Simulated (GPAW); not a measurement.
## Equation of state of rutile-structure SiO2 (space group 136): energy against volume (GPAW, LDA)

```xyz
6
Lattice="4.0174 0.0000 0.0000 0.0000 4.0174 0.0000 0.0000 0.0000 2.5662" Properties=species:S:1:pos:R:3 pbc="T T T"
Si     0.0000     0.0000     0.0000
Si     2.0087     2.0087     1.2831
O      1.2293     1.2293     0.0000
O      3.2380     0.7794     1.2831
O      0.7794     3.2380     1.2831
O      2.7881     2.7881     0.0000
```

Computed with LDA (Perdew-Wang 92), GPAW PAW datasets LDA (gpaw-data 1.0.1) (plane waves; GPAW). Settings: mode = pw; ecut = 1040 eV; xc = LDA; kpts = 8 8 12; mesh shift (steps) = 0 0 0; occupations.name = fermi-dirac; occupations.width = 0.01 eV; nbands = -4; convergence.density = 1e-05 e/electron; convergence.energy = 1e-05 eV/electron; convergence.bands = -2; symmetry.symmorphic = false; symmetry.tolerance = 0.0005; maxiter = 150. The cell above is the first row's. The rows scale it uniformly. In all rows fractional positions and the k mesh are held. E is the free energy at the stated smearing, counted from the lowest row.

| V (Å^3/atom) | E (meV/atom) |
|---|---|
| 6.903 | 128.21 |
| 7.053 | 84.96 |
| 7.203 | 51.65 |
| 7.353 | 27.32 |
| 7.503 | 11.11 |
| 7.653 | 2.24 |
| 7.803 | 0.00 |
| 7.953 | 3.76 |
| 8.103 | ? |

Fit E against V with the third-order Birch-Murnaghan form, a cubic in V^(-2/3), and predict the withheld value at V = 8.103.

With u = V^(-2/3) - 0.263, the rows have u = 0.012830, 0.008905, 0.005117, 0.001458, -0.002078, -0.005499, -0.008810, -0.012016. Least squares gives E = 19.772 + 4761.42·u + 286480·u² + 91939·u³. Residuals (row less fit): -0.002, 0.005, 0.000, -0.003, -0.004, 0.003, 0.004, -0.002; standard error 0.005 (degrees of freedom: 4). Its minimum lies at u = -0.008344, so V0 = (0.254656)^(-3/2) = 7.782. There d²E/du² = 568400 and d³E/du³ = 551600, so B0 = (4/9) × 7.782^(-7/3) × 568400 × 0.160218 = 337 GPa (the last factor turns the table's units into GPa), and B0' = 4 + (2/3) × 0.254656 × (551600)/568400 = 4.2. The program's pressures in the fitted runs (not shown) pass through zero at V = 7.78, 0.01 % from this V0. At the withheld row, u = -0.015123, so E = 19.772 + 4761.42 × (-0.015123) + 286480 × (-0.015123)² + 91939 × (-0.015123)³ = 12.967 meV/atom. The calculation gives 12.95 meV/atom, 0.017 meV/atom below the prediction (under 0.05 % of the range of E in the table). The row lies outside the fitted rows, so this is an extrapolation. From the scatter of the fitted rows alone, a prediction at this place has a standard error of 0.011 meV/atom, so the miss is 1.5 times that.

Carrying the step between the two nearest rows on in a straight line would have given 7.52, off by 5.43; series whose last step already gives the withheld value aren't shown. The scan was laid around a cell of about the measured size, scaled by a guess for this functional; axis ratios and inner coordinates come from that cell. This is stishovite, a high-pressure phase. The runs keep the symmetry of the cell, so they don't test it for distortions. The shape of the cell and the inner coordinates aren't relaxed, so V0 and B0 belong to this uniform scaling; a relaxed crystal lies no higher in energy and is usually softer (forces reach 1.03 eV/Å in these rows). Cutoffs and mesh are single choices, not tested for convergence of this quantity. Series with a scatter that would blur these digits, or in which a gap closes, are not shown. Nor are scans whose minimum lies at an end fitted in this form.
